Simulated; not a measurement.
## FeS2: pressure series

Consider FeS₂ (space group Pnnm, No. 58; a = 4.367 Å, b = 5.333 Å, c = 3.344 Å; non-magnetic).

Cell and atoms are relaxed at each pressure.

Computed with PBEsol, no spin-orbit coupling, earlier PAW set.

```json
[
 {"case": "base", "density": "5.11 g/cm³", "band gap": "0.91 eV", "shortest interatomic distance": "2.192 Å", "smallest direct gap": "1.23 eV"},
 {"case": "pressure −2 GPa", "density": "5.05 g/cm³", "band gap": "0.89 eV", "shortest interatomic distance": "2.201 Å", "smallest direct gap": "1.20 eV"},
 {"case": "pressure −1 GPa", "density": "5.08 g/cm³", "band gap": "0.90 eV", "shortest interatomic distance": "2.197 Å", "smallest direct gap": "1.22 eV"},
 {"case": "pressure 0.3 GPa", "density": "5.12 g/cm³", "band gap": "0.92 eV", "shortest interatomic distance": "2.191 Å", "smallest direct gap": "1.23 eV"},
 {"case": "pressure 0.7 GPa", "density": "5.14 g/cm³", "band gap": "0.92 eV", "shortest interatomic distance": "2.189 Å", "smallest direct gap": "1.24 eV"},
 {"case": "pressure 1.5 GPa", "density": "5.16 g/cm³", "band gap": "0.93 eV", "shortest interatomic distance": "2.186 Å", "smallest direct gap": "1.25 eV"},
 {"case": "pressure 3 GPa", "density": "5.20 g/cm³", "band gap": "0.95 eV", "shortest interatomic distance": "2.180 Å", "smallest direct gap": "1.26 eV"},
 {"case": "pressure 5 GPa", "density": "5.26 g/cm³", "band gap": "0.98 eV", "shortest interatomic distance": "2.172 Å", "smallest direct gap": "1.28 eV"},
 {"case": "pressure 7.5 GPa", "density": "5.32 g/cm³", "band gap": "1.01 eV", "shortest interatomic distance": "2.163 Å", "smallest direct gap": "1.31 eV"},
 {"case": "pressure 10 GPa", "density": "5.38 g/cm³", "band gap": "1.03 eV", "shortest interatomic distance": "2.155 Å", "smallest direct gap": "1.33 eV"}
]
```

Load acts through the strain it causes; cell and atoms are relaxed under it. Whether these cells are dynamically stable was not tested. No other phases were tried under pressure. Starting moments died away, wholly or in part, for the base; another magnetic solution may exist. All final runs are without spin polarisation.
